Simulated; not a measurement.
## Response to strain in Mg

The parent structure is Mg in the hcp (Mg type) structure (space group P6_3/mmc, No. 194; relaxed with 0.1 eV smearing).

```xyz
2
Lattice="3.1952 0.0000 0.0000 -1.5976 2.7671 0.0000 0.0000 0.0000 5.1966" Properties=species:S:1:pos:R:3 pbc="T T T"
Mg     1.5976     0.9224     3.8974
Mg     0.0000     1.8448     1.2991
```

Cartesian axes are those of the cell as printed.

Strains are applied to the cell and any free atomic positions relax.

Method: PBE, without spin-orbit coupling.

Notes on the quantities. energy relative to the base: free energy F.

```tsv
change	shortest interatomic distance	energy relative to the base
base	3.187 Å	0 meV/atom
tensor shear ε_xz = +0.57 %	?	+0.2 meV/atom
tensor shear ε_xz = +1.71 %	?	+1.5 meV/atom
tensor shear ε_xz = +2.00 %	3.137 Å	+2.0 meV/atom
tensor shear ε_xz = +0.86 %	?	+0.4 meV/atom
tensor shear ε_xz = +0.29 %	3.179 Å	0.0 meV/atom
tensor shear ε_xz = +1.43 %	3.149 Å	+1.0 meV/atom
tensor shear ε_xz = +1.14 %	?	+0.6 meV/atom
```

### Question
Some entries are withheld; estimate them.

### Answer

- tensor shear ε_xz = +0.57 %, shortest interatomic distance: 3.172 Å
- tensor shear ε_xz = +1.71 %, shortest interatomic distance: 3.144 Å
- tensor shear ε_xz = +0.86 %, shortest interatomic distance: 3.164 Å
- tensor shear ε_xz = +1.14 %, shortest interatomic distance: 3.157 Å

Whether these cells are dynamically stable was not tested.
